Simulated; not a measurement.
The reference is YN in the rock salt structure (space group Fm-3m, No. 225; a = 4.906 Å). Axes: x, y, z lie along the cube axes.

Level of theory: PBE, no spin-orbit coupling.

For the base:

* **Valley order**: X along ⟨100⟩ 0.21 eV
* **Pressure**: 0.00 GPa

One thing is altered: biaxial strain −2.50 %, plane normal [001], relaxed out of plane (Cartesian); in-plane vectors clamped, the third vector and the atoms free.

Question: Predict the new valley order.

Answer: The valley order (the lowest conduction-band minima on the path, energy above the VBM, named in the base's zone) goes from X along ⟨100⟩ 0.21 eV to X along [100] 0.06 eV; X along [001] 0.16 eV.

Question: Predict the new pressure.

Answer: The pressure (mean of the normal stresses, compression positive) goes from zero to 6.94 GPa.

Question: Predict the new ratio −ε⊥/ε∥.

Answer: The ratio −ε⊥/ε∥ is 0.55.

The levels and masses belong to the bands next to the band gap. Stability against distortions was not tested.
